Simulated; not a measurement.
Input:

```
CELL_PARAMETERS angstrom
      0.00000     2.96333     2.94851
      2.96333     0.00000     2.94851
      2.96333     2.96333     0.00000
ATOMIC_POSITIONS crystal
  Cd 0.00000 0.00000 0.00000
  S  0.25000 0.25000 0.25000
```

No spin polarisation.

The values are results of PBE (plane waves to 420 eV, PAW, no spin-orbit coupling), not measurements. Γ-centred 10×10×10 mesh, Fermi–Dirac width 0.05 eV.

Problem. Predict the space group, electron mass and pressure.

Solution. The space group comes out as I-4m2 (No. 119). The electron mass comes out as 0.12 mₑ (at Γ) and the pressure (mean of the normal stresses, compression positive) is 2.7 kbar.

The levels and masses belong to the bands next to the band gap. The cells carry an imposed strain or load. Masses are band curvatures over ±0.01 Å⁻¹ around the edge. Stability against distortions was not tested. The cell was made from CdS in the zinc blende structure (space group F-43m, No. 216) by this change: uniaxial strain ε_zz = −0.50 %.

The program is a code for electronic structure.
